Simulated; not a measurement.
**CsCl-type TlI (high-temperature phase)**

Method: PBEsol (PAW).

Numerical settings: plane-wave cutoff 500 eV, 10×10×10 k mesh, gaussian smearing 0.02 eV, scalar-relativistic PAW data made under PBE.

Cell: relaxed at this level.

| Quantity | Value |
|---|---|
| volume per atom | 35.39 Å³/atom |
| lattice constant a | 4.137 Å |
| band gap | 1.39 eV (on the SCF k mesh) |

Spin–orbit coupling is not included; with these elements it can move the gap by several tenths of an eV or more.

Computed values are for the static lattice.

The result took roughly 30 core-seconds.
